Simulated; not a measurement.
Given:

```yaml
crystal:
  lattice:
    - [0.01800, 2.25512, 2.19704]
    - [2.21327, 0.03423, 2.18080]
    - [2.25004, 2.27566, -0.00254]
  atoms:
    - { symbol: N, position: [0.00000, 0.00000, 0.00000] }
    - { symbol: Ta, position: [0.50000, 0.50000, 0.50000] }
```

No spin polarisation.

Level of theory: plane-wave PAW DFT at the PBE level (unnamed code 420 eV), no spin-orbit coupling. Settings: 18×18×18 k-points, 0.05 eV Fermi–Dirac smearing.

Task: Predict the band gap, space group and pressure.

Result: The band gap is zero and the space group comes out as P-1 (No. 2). The pressure (mean of the normal stresses, compression positive) is -4.6 GPa.

The cells carry an imposed strain or load. Whether these cells are dynamically stable was not tested. The final runs are not spin-polarised. The cell was made from TaN in the rock salt structure (space group Fm-3m, No. 225) by this change: strain tensor (xx, yy, zz, yz, xz, xy) = (+0.64, +1.80, −0.83, +0.31, −0.43, +1.24) %. This is not the structure that TaN has at room temperature and ambient pressure.
